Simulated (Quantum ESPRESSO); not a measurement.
Worked example: relaxation of the atoms of rock-salt LiCl with one atom displaced (I4mm at the start, 2 atoms in the cell) in Quantum ESPRESSO.

Computed with PBEsol, PseudoDojo standard norm-conserving (PBESOL) pseudopotentials (plane waves; Quantum ESPRESSO 7.5).

Input as run:

```fortran
&control
 calculation = 'relax'
 prefix = 'scf'
 outdir = './work'
 pseudo_dir = './'
 verbosity = 'high'
 forc_conv_thr = 1.9e-03
/
&system
 ibrav = 7
 celldm(1) = 6.8888689210
 celldm(3) = 1.414213562373
 nat = 2
 ntyp = 2
 ecutwfc = 75
 occupations = 'smearing'
 smearing = 'fd'
 degauss = 0.0036749
/
&electrons
 conv_thr = 1e-8
/
&ions
/
ATOMIC_SPECIES
Li     6.9400  Li.upf
Cl    35.4500  Cl.upf
ATOMIC_POSITIONS bohr
Li    0.2004385301   -0.2004385301    0.0000000000
Cl    0.0000000000   -6.8888689210    4.8711659287
K_POINTS automatic
8 8 8  0 0 0
```

The program printed (abridged):

```
     Self-consistent Calculation

     iteration #  1     ecut=    75.00 Ry     beta= 0.70

---- Real-time Memory Report at c_bands before calling an iterative solver
            85 MiB given to the printing process from OS
            54 MiB allocation reported by mallinfo(arena+hblkhd)
------------------

     Threshold (ethr) on eigenvalues was too large:
     Diagonalizing with lowered threshold

---- Real-time Memory Report at c_bands before calling an iterative solver
            87 MiB given to the printing process from OS
            56 MiB allocation reported by mallinfo(arena+hblkhd)
------------------

   [... lines left out ...]

---- Real-time Memory Report at c_bands before calling an iterative solver
            94 MiB given to the printing process from OS
            61 MiB allocation reported by mallinfo(arena+hblkhd)
------------------

     total energy              =     -47.29469106 Ry
     estimated scf accuracy    <       0.00000007 Ry

     iteration #  6     ecut=    75.00 Ry     beta= 0.70

---- Real-time Memory Report at c_bands before calling an iterative solver
            96 MiB given to the printing process from OS
            62 MiB allocation reported by mallinfo(arena+hblkhd)
------------------
     End of self-consistent calculation

     the Fermi energy is     5.1164 ev

!    total energy              =     -47.29469109 Ry
     estimated scf accuracy    <          9.3E-09 Ry
     smearing contrib. (-TS)   =       0.00000000 Ry
     internal energy E=F+TS    =     -47.29469109 Ry

     convergence has been achieved in   6 iterations

     Forces acting on atoms (cartesian axes, Ry/au):

     atom    1 type  1   force =    -0.00309467    0.00309467    0.00000000
     atom    2 type  2   force =     0.00309467   -0.00309467    0.00000000

     Total force =     0.006189     Total SCF correction =     0.000135

     BFGS Geometry Optimization
     Energy error            =      3.8E-05 Ry
     Gradient error          =      3.1E-03 Ry/Bohr

     number of scf cycles    =   1
     number of bfgs steps    =   0

   [... lines left out ...]
     the Fermi energy is     5.0529 ev
!    total energy              =     -47.29525368 Ry
     Total force =     0.000112     Total SCF correction =     0.000021
     bfgs converged in   9 scf cycles and   8 bfgs steps
   [... lines left out ...]
     (criteria: energy <  1.0E-04 Ry, force <  1.9E-03 Ry/Bohr)

     End of BFGS Geometry Optimization

     Final energy             =     -47.2952536835 Ry

     File ./work/scf.bfgs deleted, as requested
Begin final coordinates

ATOMIC_POSITIONS (bohr)
Li               0.1025243351       -0.1025243351       -0.0000000000
Cl               0.0979141950       -6.9867831160        4.8711659287
End final coordinates

   JOB DONE.
```

The run converged.  The full log also holds: “WARNING: bfgs curvature condition failed, Theta= 0.838”. The full log also holds: “SCF correction compared to forces is large: reduce conv_thr to get better values”.

Summary of the result:
```
Property                                                 Value
------------------------------------------------  ------------
Free energy E − TS                                -643.4847 eV
Top of the valence band (on the code's own zero)       1.49 eV
Gap on the k-point mesh                                6.04 eV
Largest force (vector length)                       0.002 eV/Å
Relaxation steps                                             8
```

The starting cell has typed, rounded lattice constants, without a prior relaxation at this level. Its lattice was rescaled by up to half a per cent. For this run, on top of that: one atom moved by 0.15 angstrom. The cell was held fixed, and the atoms returned almost exactly to the rock-salt arrangement.

Cost on one core of a shared machine: roughly 2 min.
